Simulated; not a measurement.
# Length of the bonds of Li (Å)

A. LiF (rock salt, Fm-3m)
B. LiH (rock salt, Fm-3m)
C. LiCl (rock salt, Fm-3m)

Computed with an electronic-structure code (plane waves, PAW), the program's default PAW set. Each column's cells are at rest at that level. Cells are local rest points, mostly with their start's symmetry. Atoms count as bonded under 1.18 times the sum of their covalent radii (1.35 for H and a metal); two metal atoms count in their first shell alone, and not where both have two or more other neighbours. Mean, with the range where bonds differ. The r2SCAN relaxation of LiH started from the PBE cell and left it unchanged, so its equal lengths don't show that the two levels agree exactly.

```csv
cell,PBE,r2SCAN (own geometry)
A,2.034,…
B,2.004,2.004
C,2.574,…
```

Q: Some entries are withheld; supply them.

A: 
- A, r2SCAN (own geometry): 1.995
- C, r2SCAN (own geometry): 2.556

The program is an electronic-structure code.
